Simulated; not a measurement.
**AlAs, alloy series**

The parent structure is AlAs in the zinc blende structure (space group F-43m, No. 216).

```xyz
2
Lattice="0.0000 2.8373 2.8373 2.8373 0.0000 2.8373 2.8373 2.8373 0.0000" Properties=species:S:1:pos:R:3 pbc="T T T"
As     4.2560     4.2560     4.2560
Al     0.0000     0.0000     0.0000
```

The other end (x = 1) is GaAs in the zinc blende structure (space group F-43m, No. 216): 22.65 Å³/atom, gap 0.42 eV.

Ga replaces a fraction x of Al; each row is one arrangement (x, atoms in the cell, starting space group or random), fully relaxed.

Computed with DFT with PBEsol, PAW potentials and a 420 eV plane-wave cutoff, no spin-orbit coupling.

Notes on the quantities. bowing parameter b of this ordering: Eg = [1−x] Eg[0] + x Eg[1] − b x [1−x]; gap character: in this cell's own zone, which can be folded.

| change | bowing parameter b of this ordering | gap character | density |
|---|---|---|---|
| base | – | – | 3.70 g/cm³ |
| x(Ga) = 0.25, 8 atoms, P-4m2 | -1.2 eV | indirect, Γ → M | 4.10 g/cm³ |
| x(Ga) = 0.25, 8 atoms, P-43m | 0.3 eV | indirect, Γ → R | 4.10 g/cm³ |
| x(Ga) = 0.25, 8 atoms, Amm2 | 0.2 eV | direct at Γ | 4.10 g/cm³ |
| x(Ga) = 0.667, 6 atoms, Imm2 | -0.7 eV | direct at Γ | 4.76 g/cm³ |
| x(Ga) = 0.75, 8 atoms, Amm2 | 0.0 eV | direct at Γ | 4.90 g/cm³ |

Each cell is one ordered arrangement of few atoms, which overstates ordering effects compared with a random alloy. Whether these cells are dynamically stable was not tested. Labels are those of the standard path for the cell's own space group.
